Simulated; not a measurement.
Nb₂O₅ (C2/m, No. 12, 7 atoms in the cell; start mp-1595), treated with r²SCAN (PAW).

Run with plane-wave cutoff 500 eV, 10×10×10 k mesh, Fermi–Dirac smearing 0.05 eV, no spin polarisation, scalar-relativistic PAW data made under PBE.

Cell (relaxed at this level):

```yaml
crystal:
  lattice:
    - [6.44725, -1.91194, 0.00770]
    - [6.44725, 1.91194, 0.00770]
    - [-0.05358, 0.00000, 3.98205]
  atoms:
    - { symbol: Nb, position: [0.85364, 0.85364, 0.93351] }
    - { symbol: Nb, position: [0.14636, 0.14636, 0.06649] }
    - { symbol: O, position: [0.85123, 0.85123, 0.48792] }
    - { symbol: O, position: [0.14877, 0.14877, 0.51208] }
    - { symbol: O, position: [0.00000, 0.00000, 0.00000] }
    - { symbol: O, position: [0.68479, 0.68479, 0.00396] }
    - { symbol: O, position: [0.31521, 0.31521, 0.99604] }
```

### Question
Estimate the band gap that the calculation returns.

### Answer

* **band gap**: 2.73 eV (on the SCF k mesh)

Note: the relaxation could not lower the start's symmetry, so the cell can be a saddle point above a distorted one.

Spin–orbit coupling is not included.

Computed values are for the static lattice.

Cost on a shared machine: about 14 core-minutes (a rough figure).

A start named mp-… is a Materials Project structure, which need not be a measured phase.

The program is a code for electronic structure.
